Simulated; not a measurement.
Take Ba in the bcc (W type) structure (space group Im-3m, No. 229; a = 5.0243 Å; relaxed with 0.1 eV smearing) as the base. Axes: x, y, z lie along the cube axes.

Structures relaxed with PBE (PAW, scalar-relativistic without spin-orbit coupling), earlier PAW set.

Base:

Simulated powder pattern, Cu Kα1, λ = 1.54056 Å (kinematic, ideal powder, no thermal factors, no anomalous dispersion; the 8 strongest lines at most, above 2 %, up to 2θ = 90°):

| 2θ (°) | I/Imax (%) | hkl |
|---|---|---|
| 25.04 | 100 | (110) |
| 35.71 | 20 | (200) |
| 44.12 | 44 | (211) |
| 51.40 | 14 | (220) |
| 58.00 | 19 | (310) |
| 70.01 | 22 | (321) |
| 81.15 | 11 | (411) |
| 86.57 | 6.5 | (420) |

After one change:

Simulated powder pattern, Cu Kα1, λ = 1.54056 Å (kinematic, ideal powder, no thermal factors, no anomalous dispersion; the 8 strongest lines at most, above 2 %, up to 2θ = 90°):

```tsv
2θ (°)	I/Imax (%)
24.60	26
25.05	100
25.50	24
35.73	20
43.59	23
43.85	11
44.68	21
51.41	14
```

### Question
Which of these changes matches the shifts?
A) biaxial strain −1.59 %, plane normal [001], relaxed out of plane
B) uniaxial strain ε_yy = +0.44 %
C) tensor shear ε_xy = +1.76 %
D) tensor shear ε_yz = +0.65 %

### Answer
C, tensor shear ε_xy = +1.76 %. Its volume per atom is 63.39 Å³ against 63.41 Å³, and its space group is Fmmm (No. 69).

No phonon test of stability was made.
